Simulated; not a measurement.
# Si on the 1x1 (111) surface of fcc Ni, ferromagnetic, one in a 1x1 cell, started at the site 'bridge Ni-Ni (span 2.5 Å)'

Computed with PBE (plane waves to 420 eV, PAW).

Set-up: 5 atoms, 6.0 Å thick at the start under the adsorbate (thin: gaps and levels are the slab's own); mesh 14x14x1; 0.1 eV smearing; dipole correction on; 2 atoms held, the rest relaxed; start symmetry kept, larger cells not searched; spin-polarised, no spin-orbit, no U, no dispersion correction. At the end it is bonded to 3 Ni. In PBE it is, or lies within 0.03 eV of, the lowest of the starts that converged.

* **adsorption energy against bulk silicon, per Si atom**: -0.40 eV
* **work function of the top face**: 4.41 eV
* **change of the work function**: -0.67 eV
* **change of the step from the bottom to the top vacuum level, against the clean slab**: -0.67 eV
* **energy released by relaxation**: 0.10 eV
* **height of the binding atom over the mean of the host atoms within 0.3 Å of the top one**: 1.933 Å
* **magnetic moment of the cell**: 2.00 μB
* **distance from the binding atom to the nearest atom in each of the top three Ni layers**: Ni at 2.41 Å, Ni at 4.25 Å, Ni at 6.04 Å
* **largest move of a host atom**: 0.08 Å
* **note**: in the relaxation the adsorbate left its starting site by 0.7 Å
* **cost**: very roughly 13 core-minutes

A negative adsorption energy means that the adsorbate is more stable on the surface than in its reference.
